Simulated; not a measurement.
Band offsets of AgI less MgTe at a (110) junction, both in the zinc blende type (MgTe and AgI held in this type, which need not be the stable form) on the lattice of MgTe, plain interfaces, from a 7/7 superlattice relaxed at PBE. Every level ran on that geometry; hybrids on coarser meshes.

Methods: PBE (plane waves to 420 eV, PAW); HSE06 (plane waves to 420 eV, PAW). Geometries and values that name no level are of the first. Spin–orbit coupling is left out; with elements this heavy it can move edges by tenths of an eV. Its k-point mesh 5×4×1, Fermi–Dirac width 0.01 eV. HSE06 ran on meshes of its own (4×3×4, 4×3×1); its edges and gaps are taken over the mesh and over extra points off it, mostly where PBE has its edges.

```tsv
level	valence offset (eV)	conduction offset (eV)	alignment
PBE	+0.29	-0.71	type I
HSE06 edges, PBE line-up	…	…	…
HSE06	…	…	–
```

Problem. What belongs in the gaps?

Solution. 
- HSE06 edges, PBE line-up, valence offset (eV): +0.08
- HSE06 edges, PBE line-up, conduction offset (eV): -0.61
- HSE06 edges, PBE line-up, alignment: type I
- HSE06, valence offset (eV): +0.07
- HSE06, conduction offset (eV): -0.62

Against the last row, PBE's valence offset differs by +0.22 eV and its conduction offset by -0.09 eV (PBE less that row).
